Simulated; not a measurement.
Consider this model of molten Si30N36C3. The frame is taken from the liquid, at a set temperature of 3300 K (mean kinetic temperature of the stretch 3197 K), run with the CHGNet potential and a short-range wall. N atoms were pushed apart under 1.9 Å during the dynamics, to hinder bonds among them. The volume is set by the preparation, not predicted. It is a model cell: composition and starting density were chosen by hand, and all elements were melted together. Levels lie close to the Fermi energy in this frame, and no moments were tried. The stretch lasted under a few ps.

```
CELL_PARAMETERS angstrom
      9.16785     0.00000     0.00000
      0.00000     9.16785     0.00000
      0.00000     0.00000     9.16785
ATOMIC_POSITIONS crystal
  Si 0.55381 0.50915 0.10315
  Si 0.81390 0.31983 0.38519
  Si 0.95984 0.72537 0.19856
  Si 0.68037 0.13256 0.30969
  Si 0.46502 0.28825 0.89105
  Si 0.31306 0.51656 0.62915
  Si 0.82937 0.04189 0.92978
  Si 0.23827 0.97448 0.36322
  Si 0.10098 0.75477 0.71972
  Si 0.94788 0.33817 0.12816
  Si 0.03848 0.87184 0.01353
  Si 0.85552 0.54893 0.61474
  Si 0.54938 0.57579 0.62143
  Si 0.83786 0.89017 0.36328
  Si 0.39760 0.81388 0.63934
  Si 0.90372 0.31048 0.62861
  Si 0.79331 0.41271 0.84405
  Si 0.42793 0.20333 0.51079
  Si 0.72886 0.04140 0.60182
  Si 0.29525 0.56599 0.97923
  Si 0.24223 0.49480 0.19141
  Si 0.11232 0.16951 0.97224
  Si 0.39727 0.97221 0.83218
  Si 0.55981 0.72516 0.90688
  Si 0.00612 0.51179 0.42106
  Si 0.53337 0.44302 0.38601
  Si 0.54475 0.78802 0.40371
  Si 0.07372 0.03840 0.69052
  Si 0.96562 0.60308 0.88920
  Si 0.15095 0.27555 0.49978
  N  0.55905 0.10256 0.56939
  N  0.62330 0.62215 0.47432
  N  0.16611 0.27432 0.10396
  N  0.41831 0.52290 0.26875
  N  0.36751 0.84667 0.45492
  N  0.10159 0.89670 0.57041
  N  0.99426 0.47992 0.72922
  N  0.34820 0.44483 0.78501
  N  0.49926 0.29706 0.06683
  N  0.92365 0.06890 0.77411
  N  0.64839 0.57435 0.94730
  N  0.91247 0.44336 0.99253
  N  0.23704 0.44366 0.49654
  N  0.54709 0.75032 0.71713
  N  0.93895 0.03338 0.08270
  N  0.68093 0.45954 0.70163
  N  0.27146 0.88877 0.16903
  N  0.00037 0.64966 0.52537
  N  0.53243 0.25692 0.33077
  N  0.27649 0.14541 0.43702
  N  0.26016 0.68869 0.64968
  N  0.68335 0.19476 0.92522
  N  0.15794 0.68400 0.89642
  N  0.86285 0.71131 0.76829
  N  0.70946 0.80511 0.21512
  N  0.66214 0.89940 0.97625
  N  0.06298 0.53729 0.25569
  N  0.02694 0.87520 0.31205
  N  0.81671 0.23132 0.21581
  N  0.79185 0.19653 0.54446
  N  0.15961 0.99490 0.92759
  N  0.39373 0.69926 0.02359
  N  0.92474 0.74505 0.02517
  N  0.09149 0.21073 0.64495
  N  0.00700 0.31605 0.41375
  N  0.69221 0.87555 0.49087
  C  0.64220 0.84957 0.10375
  C  0.63283 0.26769 0.02959
  C  0.33890 0.77232 0.16680
```

All values below come from PBE, scalar-relativistic without spin-orbit coupling (plane waves to 420 eV, PAW). Sampling: the zone centre alone; Fermi-Dirac width 0.1 eV; no spin polarisation. One k-point is coarse where levels lie close to the Fermi energy, as here: forces can move by some tenths of an eV/Å on a denser mesh.

Task: What static pressure (without the ions' kinetic part) does the frame have on this sampling and cutoff?

Result: 13.23 GPa

Task: Give the DFT forces beside those of the CHGNet potential, and the mean absolute difference of the components.

Result: 
```
atom     Fx     Fy     Fz  Fx CHGNet  Fy CHGNet  Fz CHGNet
----  -----  -----  -----  ---------  ---------  ---------
Si1    0.22  -0.73   1.28      -0.18       0.37       0.66
Si2    0.86   2.60   1.50      -0.42      -0.80      -0.26
Si3    0.66  -2.09   5.44       1.39      -0.72       3.60
Si4   -1.80  -2.37  -1.40      -0.65       0.25      -0.06
Si5   -4.83  -0.57  -7.22      -2.57       0.79      -4.39
Si6    1.37   2.37   0.45       0.21       2.70       0.55
Si7   -1.94   0.19   0.41      -1.09       0.45       0.74
Si8   -0.70  -3.99   1.15      -1.26      -2.85       1.08
Si9   -1.05  -0.84  -4.15      -2.39      -0.26      -3.04
Si10   3.04  -1.64   1.88       2.79      -2.10       2.25
Si11   5.25   6.54  -0.98       4.19       5.13       0.87
Si12  -0.94   5.79   1.83      -0.56       4.55       2.18
Si13   0.09  -1.84   5.96      -0.20      -0.99       4.94
Si14  -0.64   0.06  -0.82       0.40       0.42      -0.56
Si15  -4.58   2.34  -0.18      -2.48       1.14      -0.56
Si16   4.52  -1.30   4.16       4.22      -0.65       2.41
Si17  -1.34  -1.16   0.56      -0.62       0.41       0.57
Si18   3.64   1.81  -0.90       2.38       0.29      -0.95
Si19  -2.93  -2.67   0.83      -1.89      -2.78       0.33
Si20  -3.98  -2.52  -7.71      -3.26      -3.55      -5.69
Si21  -0.51  -2.10   2.70      -1.08      -2.00       1.38
Si22  -1.53  -2.03  -0.14      -1.34      -1.66      -0.19
Si23  -1.65   2.31   1.22      -1.59       1.19       0.44
Si24  -0.05   2.99  -0.81      -0.28       1.33      -1.54
Si25   2.45  -2.39   0.20       2.06      -2.32       0.17
Si26   1.56  -0.11   0.33       1.24       0.04       0.41
Si27   1.05  -0.11  -1.52       0.37      -0.02       0.10
Si28   2.34  -2.03  -1.38       1.94      -2.01      -0.92
Si29   1.18   0.98   0.42       0.47       0.20       0.23
Si30   6.51   1.22  -2.38       5.25       1.08      -1.92
N31   -1.07  -2.11   1.82      -1.22      -0.72       1.80
N32    1.08   0.43  -6.77       0.60      -0.31      -5.78
N33   -1.45   3.21   2.76      -1.41       3.38       2.66
N34   -0.88  -0.02  -2.39      -0.36       0.13      -2.29
N35    2.81   0.72  -1.60       1.42       0.99      -1.78
N36   -0.39   2.18   3.64       0.49       1.64       2.57
N37   -1.66  -2.55   0.78      -1.41      -3.04       0.96
N38    1.58  -2.75   8.99       1.43      -2.43       7.13
N39   -1.16   2.05   2.00      -1.12       1.83       1.51
N40   -6.59  -0.94   1.92      -5.76      -0.27       1.78
N41   -0.23  -2.26   2.31       0.05      -2.30       2.10
N42   -1.31   1.57  -1.77      -0.97       1.57      -1.99
N43   -3.44  -3.73  -4.13      -2.23      -2.89      -3.49
N44    1.60  -2.20   1.53       1.24      -1.44       1.88
N45    0.07  -0.15  -2.54       0.29       0.14      -2.31
N46    0.79   0.48  -1.21       0.89       0.01      -1.42
N47   -0.68   1.95   0.86       0.19       0.65       1.04
N48   -2.31   1.34   0.79      -1.85       1.42       1.61
N49    0.97  -0.93   1.98       0.52       0.20       1.49
N50   -2.80  -1.69  -2.14      -1.91      -1.39      -1.63
N51    0.32  -0.11   0.19       0.49      -0.20       0.28
N52    2.57  -0.82  -2.27       2.46      -1.78      -1.66
N53   -3.05  -0.86   1.07      -2.42       0.01       0.31
N54    1.17  -0.40  -0.88       2.67      -0.78      -2.11
N55   -1.98  -0.32   2.25      -0.37      -0.32       2.05
N56   -0.15  -0.05  -1.78      -0.85       0.11      -1.81
N57    0.26   1.74  -5.27       0.44       1.68      -4.45
N58   -0.98  -0.16  -0.32      -1.64      -0.72      -0.36
N59    0.42   1.57  -0.10       0.56       1.58       0.24
N60    1.39   1.34  -3.66       0.73       2.02      -2.62
N61    2.83  -0.37  -2.97       2.29      -0.95      -3.06
N62    5.24   5.48   1.58       3.54       5.17       2.57
N63   -2.65  -3.86   0.18      -2.40      -4.05      -1.05
N64   -1.69  -0.05   3.79      -1.35       0.34       3.81
N65   -4.34   1.61  -2.69      -4.37       1.96      -1.69
N66    3.31   1.86   0.92       2.67       1.51      -0.13
C67    1.81  -0.07   0.40       1.26       0.76       1.23
C68    2.16   1.21   3.13       1.14      -0.48       1.33
C69    2.14  -1.03  -1.13       1.20      -0.67      -1.58
```
(forces in eV/Å)
Mean absolute difference 0.666 eV/Å against an r.m.s. DFT component of 2.51 eV/Å.
